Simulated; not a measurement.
## Effect of biaxial strain +1.67 %, plane normal [111], relaxed out of plane on NaI

Take NaI in the rock salt structure (space group Fm-3m, No. 225; a = 6.5281 Å) as the base. Axes: x, y, z lie along the cube axes.

Perturbation: tensile biaxial strain of 1.67 % in the plane normal to [111], as in epitaxy on a mismatched substrate; the out-of-plane cell vector and the atoms relax.

All numbers come from PBE (PAW; 420 eV plane waves; no SOC). k-mesh 9×9×9 (Γ-centred); smearing 0.05 eV (Fermi–Dirac).

```tsv
quantity	base	changed	shift
volume per atom	34.78 Å³	35.44 Å³	+0.669 Å³
shortest interatomic distance	3.264 Å	3.286 Å	+0.0215 Å
energy relative to the base (free energy F)	0 meV/atom	+1.5 meV/atom	+1.5 meV/atom
pressure (mean of the normal stresses, compression positive)	0.01 GPa	-0.27 GPa	-0.28 GPa
band gap	3.58 eV	3.44 eV	-0.134 eV
gap character	direct at Γ	direct at Γ	–
electron mass	0.27 mₑ (at Γ)	0.27 mₑ (at Γ)	–
valence-band top at Γ (three highest levels, from the VBM)	0.00, 0.00, 0.00 eV	0.00, -0.12, -0.12 eV	–
valley order (the lowest conduction-band minima on the path, energy above the VBM, named in the base's zone)	Γ 3.58 eV; X along ⟨100⟩ 4.48 eV	Γ 3.44 eV; X along [001] 4.38 eV; L along [111] 4.93 eV	–
out-of-plane strain	–	-1.40 %	–
ratio −ε⊥/ε∥	–	0.84	–
mean in-plane stress (compression positive)	–	-0.4 GPa	–
```

Final structure (turned so that z lies along the plane normal):

```
NaI
1.0
    4.69315     0.00000     0.00000
    2.34657     4.06438     0.00000
    2.34657    -1.35479     3.71636
Na I
1 1
Cartesian
  0.00000   0.00000   0.00000
  2.34657   1.35479   1.85818
```

Cost of the whole job for the changed cell (relaxation, final SCF and bands): very roughly 24 core-seconds.

Spin-orbit coupling, missing from the scalar runs, can matter with I. Masses are band curvatures over ±0.01 Å⁻¹ around the edge. No phonon test of stability was made. k-point labels follow each cell's own Brillouin zone.
